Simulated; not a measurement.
TaS2 in the CdI2 type structure (space group P-3m1, No. 164; layered, stacked along the Cartesian z axis)

```
TaS2
1.0
    3.36644     0.00000     0.00000
   -1.68322     2.91543     0.00000
    0.00000     0.00000     5.95434
Ta S
1 2
Cartesian
  0.00000   0.00000   0.00000
  0.00000   1.94362   1.51902
  1.68322   0.97181   4.43532
```

All numbers come from r2SCAN+rVV10 (PAW; 500 eV plane waves; without spin-orbit coupling). k-mesh 16×16×8 (Γ-centred); smearing 0.05 eV (Fermi–Dirac).

The volume per atom comes out as 19.48 Å³, the density comes out as 6.96 g/cm³ and the band gap comes out as zero. The total energy comes out as -3918.524 eV/atom (σ→0; compares only within this code and set-up).

Stability against distortions was not tested. All final runs are without spin polarisation. An odd electron count without spin: TaS2.
